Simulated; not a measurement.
Cell and atoms of molten Ti$_{10}$Al$_{12}$O$_{38}$: The frame is taken from the liquid, at a set temperature of 3000 K (mean kinetic temperature of the stretch 3003 K), run with the CHGNet potential and a short-range wall. O atoms were pushed apart under 1.9 Å during the dynamics, to hinder bonds among them. The volume is set by the preparation, not predicted. It is a model cell: composition and starting density were chosen by hand, and all elements were melted together. The stretch lasted under a few ps.

```
Al6Ti5O19
1.0
    9.06602     0.00000     0.00000
    0.00000     9.06602     0.00000
    0.00000     0.00000     9.06602
Ti Al O
10 12 38
Cartesian
  3.71202   1.28542   3.90911
  8.57025   9.05189   2.17845
  5.65606   7.43617   1.69918
  6.04759   1.19909   7.91684
  3.52010   2.23185   0.98937
  5.31926   4.08642   5.19214
  8.57503   2.16274   8.52978
  4.50474   7.28372   4.76639
  0.91163   3.86892   6.11312
  1.00982   7.21894   4.04607
  1.40153   3.52510   1.88729
  7.68725   2.81624   4.40581
  3.73257   4.45637   8.18800
  1.87878   0.59800   6.54608
  2.68811   8.55797   0.33846
  7.18788   6.60930   4.66891
  7.69537   5.24959   1.93133
  7.18133   4.56769   7.48526
  6.89656   0.83364   5.11074
  6.31618   2.67916   2.05028
  2.71661   6.03365   6.52864
  2.67596   5.99298   1.05291
  3.37435   0.88068   8.94399
  8.78779   4.10528   7.34028
  7.43238   1.29233   3.54907
  2.37730   8.05475   7.46308
  8.60860   5.89498   3.41415
  8.30636   3.90862   0.82575
  4.52693   1.77983   6.47267
  7.76322   0.73227   7.07778
  3.96411   4.38202   0.85901
  0.34669   2.88485   4.28454
  6.32841   2.53908   9.05250
  7.29007   5.36437   5.94464
  5.71753   6.66683   3.50035
  1.17552   2.12370   7.02438
  1.24945   8.48335   2.42946
  4.56188   2.23055   2.30652
  8.91237   1.18416   0.90138
  2.23909   0.60378   4.83994
  8.41429   7.99585   4.68731
  5.87221   8.27051   5.45230
  5.56794   4.90533   7.69319
  6.99029   8.73116   1.58276
  2.04582   1.94644   2.73645
  1.22983   7.61641   0.40790
  4.46997   5.79632   5.76604
  1.70392   5.27803   2.53110
  6.74245   6.21973   0.77755
  4.48140   8.75166   3.14291
  5.39378   9.03285   9.01343
  3.17953   6.01824   8.33457
  1.76408   3.10448   0.13423
  2.60876   7.17543   4.86066
  1.08300   5.73698   5.71454
  4.02520   3.40106   4.32965
  3.00400   3.90416   6.93458
  6.75584   2.77268   5.81891
  3.57246   7.59225   1.46873
  6.27483   3.99832   3.45095
```

These are PBE, scalar-relativistic without spin-orbit coupling (plane waves to 420 eV, PAW) values and carry that method's errors. Sampling: the zone centre alone; Fermi-Dirac width 0.1 eV; no spin polarisation.

Problem. What static pressure (without the ions' kinetic part) does the frame have on this sampling and cutoff?

Solution. -15.9 kbar

Problem. Which atoms bear the largest forces, and how large is the r.m.s. force component?

Solution. O57 (8.44 eV/Å along [-0.59, -0.03, -0.81]), Al19 (7.97 eV/Å along [-0.23, -0.69, 0.68]), Al13 (7.64 eV/Å along [0.81, 0.09, 0.58]), Ti5 (6.89 eV/Å along [-0.80, 0.37, -0.47]), Al12 (6.56 eV/Å along [0.51, 0.79, -0.35]), Ti4 (6.33 eV/Å along [-0.71, -0.60, -0.38]), O38 (6.05 eV/Å along [0.87, -0.17, 0.45]), Al15 (4.73 eV/Å along [-0.41, -0.83, -0.38]). The r.m.s. component is 2.07 eV/Å.
